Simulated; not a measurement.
**ZnSe: element substitutions**

Consider ZnSe in the zinc blende structure (space group F-43m, No. 216).

```
CELL_PARAMETERS angstrom
      0.00000     2.86650     2.86650
      2.86650     0.00000     2.86650
      2.86650     2.86650     0.00000
ATOMIC_POSITIONS crystal
  Se 0.75000 0.75000 0.75000
  Zn 0.00000 0.00000 0.00000
```

Each row replaces one element on all its sites; cell and atoms are relaxed.

Computed with PBE (PAW, without spin-orbit coupling).

| case | lattice parameter a | band gap |
|---|---|---|
| base | 5.733 Å | 1.15 eV |
| Zn → Cd | 6.196 Å | 0.49 eV |
| Zn → Al | [?] | [?] |
| Se → S | 5.443 Å | 2.02 eV |
| Zn → Hg | 6.260 Å | [?] |

### Question
Some entries are withheld; estimate them.

### Answer

- Zn → Al, lattice parameter a: 6.041 Å
- Zn → Al, band gap: zero
- Zn → Hg, band gap: zero

Spin-orbit coupling, missing from the scalar runs, can matter with Hg. Relaxations started from symmetric cells, and stability against distortions was not tested. As relaxed here, AlSe is a hypothetical phase, not in the database extracts checked. The final runs are not spin-polarised. An odd electron count without spin: AlSe. A zero or small gap at this level can be the functional's error rather than a property of the material.
